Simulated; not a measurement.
# Hf on a Zn site (middle of the slab) in a 2x2 cell of the 1x1 (10-10) surface of wurtzite ZnO (cut with top plane O + Zn)

Host crystal: wurtzite ZnO, with a band gap (PBE, scalar-relativistic without spin-orbit coupling).

Method: PBE (plane waves to 420 eV, PAW).

Model: 64-atom slab, 9.4 Å thick at the start (thin: gaps and levels are the slab's own), 3x2x1 mesh, Fermi-Dirac 0.01 eV, dipole correction, 12 atoms held, the rest relaxed; start symmetry kept, larger cells not searched; spin-polarised, no spin-orbit, no U. The starting moment vanished. Hf brings two more valence electrons than Zn; the number of filled bands differs between k-points, so the doped slab is metallic, and its formation energy and vacuum step carry an error from the coarse mesh.

```json
{
 "formation energy against hcp Hf, hcp Zn": "-2.89 eV",
 "change_of_the_step_from_the_bottom_to_the_top_vacuum_level_against_the_clean_slab": "0.091 eV",
 "energy_released_by_relaxation": "0.91 eV",
 "magnetic_moment_of_the_cell": "0.00 μB",
 "largest_move_of_a_host_atom": "0.26 Å"
}
```
